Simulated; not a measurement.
**Bare Ni wire along [111], 13 atoms a period**

Levels: PBE (plane waves to 420 eV, PAW); r2SCAN (plane waves to 500 eV, PAW). Unmarked values and the geometry are of the first. Mesh 1×1×10. Collinear spin, started with parallel moments, and moments remain. Periodic along z alone, with about 11 Å of vacuum beside it. An idealised model, cut from the bulk lattice. Symmetry and one short period hold its shape; lower forms weren't sought. No Hubbard term is applied. Fermi–Dirac width 0.05 eV. Buckling under compression is shut out by symmetry and the short period.

| Property | Value |
|---|---|
| period along the axis (13 atoms) | 5.802 Å |
| largest distance between nuclei across the axis | 4.74 Å |
| energy over the bulk Ni | +1334 meV/atom |
| net spin moment | 8.25 μB a period |
| PBE gap | 0.02 eV, direct at the zone edge |
| valence and conduction edges under the vacuum level (PBE) | 4.14 and 4.12 eV |
| r2SCAN gap at this geometry | none |
| axial stiffness dF/dε | 54 nN |

```yaml
crystal:
  lattice:
    - [15.50000, 0.00000, 0.00000]
    - [0.00000, 16.00000, 0.00000]
    - [0.00000, 0.00000, 5.80202]
  atoms:
    - { symbol: Ni, position: [0.36755, 0.42592, 0.00000] }
    - { symbol: Ni, position: [0.36755, 0.57408, 0.00000] }
    - { symbol: Ni, position: [0.40998, 0.50000, 0.33786] }
    - { symbol: Ni, position: [0.45499, 0.42447, 0.66214] }
    - { symbol: Ni, position: [0.45499, 0.57553, 0.66214] }
    - { symbol: Ni, position: [0.50000, 0.35184, 0.00000] }
    - { symbol: Ni, position: [0.50000, 0.50000, 0.00000] }
    - { symbol: Ni, position: [0.50000, 0.64816, 0.00000] }
    - { symbol: Ni, position: [0.54501, 0.42447, 0.33786] }
    - { symbol: Ni, position: [0.54501, 0.57553, 0.33786] }
    - { symbol: Ni, position: [0.59002, 0.50000, 0.66214] }
    - { symbol: Ni, position: [0.63245, 0.42592, 0.00000] }
    - { symbol: Ni, position: [0.63245, 0.57408, 0.00000] }
```
